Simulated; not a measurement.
We consider cubic perovskite CsPbCl3 (cubic high-temperature phase), described by G0W0@PBEsol (plane waves, hard PAW, contour deformation).

The cell has the measured lattice parameters. Conventional cell: a = 5.6050 Å, b = 5.6050 Å, c = 5.6050 Å, α = 90.00°, β = 90.00°, γ = 90.00°.

The quasiparticle gap at Γ at a fixed k mesh 2×2×2:

```csv
response cutoff,value (eV)
"140 eV, 1217 empty bands",7.027
"175 eV, 1701 empty bands",7.074
"210 eV, 2235 empty bands",7.104
"280 eV, 3442 empty bands",7.134
```

Question: Taking the value to converge with the response cutoff E as E^(−3/2), extrapolate from the last two rows.

Answer: With y = y∞ + c/w and weights w = 3043 and 4685 for the last two rows, y∞ = (w2 y2 − w1 y1)/(w2 − w1) = (4685 × 7.134 − 3043 × 7.104)/1642 = 7.190 eV, which lies 0.056 beyond the last row. Successive pairs of rows give 7.192, 7.199, 7.190. The limit also hangs on the law assumed, so its last digits aren't firm.

The other settings are not extrapolated, so this is the limit in one setting alone.

The smallest gap on this mesh is at R, away from Γ: 3.10 eV at the 280 eV response cutoff, not extrapolated.

Spin–orbit coupling is not included; with these elements it can move the gap by several tenths of an eV or more.

Note: filled d or f shells below the valence bands can shift G0W0 gaps through exchange with them, which wasn't tested here.

The program is an electronic-structure code.
